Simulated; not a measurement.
The parent structure is Si$_{3}$N$_{4}$ (space group P6_3/m, No. 176; a = 7.664 Å, c = 2.927 Å). Axes: x lies along a and z along c of the hexagonal cell.

Calculations: PBE, no spin-orbit coupling.

Base values:

| Item | Result |
|---|---|
| Band gap | 4.25 eV |
| Smallest direct gap | 4.45 eV |
| Electron mass | 0.22 mₑ along c, 1.5 mₑ across (at Γ) |

Perturbation: uniaxial stress, 8 GPa tension along z, with the cell and atoms free to relax against it.

Problem. Estimate the effect on the mean lateral Poisson ratio, band gap, energy relative to the base, smallest direct gap and electron mass.

Solution. The mean lateral Poisson ratio amounts to 0.18; the band gap drops by 0.37 eV, from 4.25 eV to 3.88 eV; the energy goes up by 4.7 meV/atom; the smallest direct gap decreases by 0.246 eV, from 4.45 eV to 4.21 eV; the electron mass becomes 0.22 mₑ along z, 1.4 mₑ across (at Γ) (base: 0.22 mₑ along c, 1.5 mₑ across (at Γ)).

Load acts through the strain it causes; cell and atoms are relaxed under it. Masses are band curvatures over ±0.01 Å⁻¹ around the edge. Beyond what the load breaks, stability against distortions was not tested.
